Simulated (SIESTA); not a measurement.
Input and output of a self-consistent single point for Sn (R-3m, 2 atoms in the cell) (SIESTA).

Level of theory: SIESTA with GGA PBE, numerical atomic orbitals TZP, PseudoDojo PBE standard norm-conserving potentials (rewritten from UPF to PSML).

```yaml
crystal:
  lattice:
    - [0.00000, 3.25423, 3.25423]
    - [3.25423, 0.00000, 3.25423]
    - [3.25423, 3.25423, 0.00000]
  atoms:
    - { symbol: Sn, position: [0.00443, 0.00443, 0.00443] }
    - { symbol: Sn, position: [0.25000, 0.25000, 0.25000] }
```

Reference input (self-consistent single point, DFT, GGA PBE, numerical atomic orbitals TZP, PseudoDojo PBE standard norm-conserving potentials (rewritten from UPF to PSML)): XC.functional = GGA; XC.authors = PBE; potentials = PseudoDojo PBE standard; PAO.BasisSize = TZP; PAO.EnergyShift = 0.01 Ry; MeshCutoff = 400 Ry; kgrid.MonkhorstPack = 5 5 5; OccupationFunction = FD; ElectronicTemperature = 0.02 eV; MaxSCFIterations = 150; SCF.Mixer.Method = Pulay; SCF.Mixer.Weight = 0.2. This run's input differs from it in these lines:

```diff
@@ -27,8 +27,9 @@
 %block kgrid.MonkhorstPack
-    5   0   0  0.0
-    0   5   0  0.0
-    0   0   5  0.0
+    8   0   0  0.0
+    0   8   0  0.0
+    0   0   8  0.0
 %endblock kgrid.MonkhorstPack
-OccupationFunction           FD
-ElectronicTemperature        0.02 eV
+OccupationFunction           MP
+OccupationMPOrder            0
+ElectronicTemperature        0.5 eV
```

Log, with long lists cut:

```
        iscf     Eharris(eV)        E_KS(eV)     FreeEng(eV)     dDmax    Ef(eV) dHmax(eV)
   scf:    1    -4289.531362    -4288.398080    -4288.429837  1.154067 -3.216136  2.674962
   scf:    2    -4288.595535    -4288.499277    -4288.530343  0.052087 -3.291902  1.902091
   scf:    3    -4288.679588    -4288.602039    -4288.632229  0.113510 -3.465218  0.087725
   scf:    4    -4288.602304    -4288.602346    -4288.632544  0.009532 -3.446550  0.105271
   scf:    5    -4288.602767    -4288.602598    -4288.632816  0.006967 -3.432792  0.004838
   scf:    6    -4288.602637    -4288.602618    -4288.632816  0.000151 -3.432585  0.004616
   scf:    7    -4288.602640    -4288.602629    -4288.632817  0.000302 -3.433224  0.001436
   scf:    8    -4288.602629    -4288.602629    -4288.632817  0.000110 -3.433031  0.000265
   scf:    9    -4288.602629    -4288.602629    -4288.632817  0.000015 -3.433060  0.000005
SCF Convergence by DM+H criterion
max |DM_out - DM_in|         :     0.0000146688
max |H_out - H_in|      (eV) :     0.0000054456
SCF cycle converged after 9 iterations

Using DM_out to compute the final energy and forces

siesta: E_KS(eV) =            -4288.6026

siesta: E_KS - E_eggbox =     -4288.6026

siesta: Atomic forces (eV/Ang):
     1   -0.241475   -0.241475   -0.241476
     2    0.241074    0.241074    0.241074
   Tot   -0.000402   -0.000402   -0.000402
   Max    0.241476
   Res    0.241275    sqrt( Sum f_i^2 / 3N )
   Max    0.241476    constrained

Stress tensor Voigt[x,y,z,yz,xz,xy] (kbar):      -26.35      -26.35      -26.35       -7.58       -7.58       -7.58
(Free)E + p*V (eV/cell)    -4287.4992
Target enthalpy (eV/cell)    -4288.6328

siesta: Program's energy decomposition (eV):
siesta: FreeEng =     -4288.632817

   [... lines left out ...]
siesta:    -0.016447   -0.004731   -0.004731
siesta:    -0.004731   -0.016447   -0.004731
siesta:    -0.004731   -0.004731   -0.016447

siesta: Cell volume =         68.924929 Ang**3

siesta: Pressure (static):
siesta:                Solid            Molecule  Units
siesta:           0.00017913          0.00011819  Ry/Bohr**3
siesta:           0.01644673          0.01085198  eV/Ang**3
siesta:          26.35056153         17.38678291  kBar
```

The run converged in 9 iterations. Against the reference run the free energy drops by 41.7 meV/atom, the pressure moves little (2.62 to 2.64 GPa) and the largest force goes from 0.392 to 0.418 eV/Å.

The starting cell has typed, rounded lattice constants, without a prior relaxation at this level. Its lattice was rescaled by up to half a per cent. One atom was moved a little off its site on purpose. Values carry the incompleteness of an atom-centred basis.
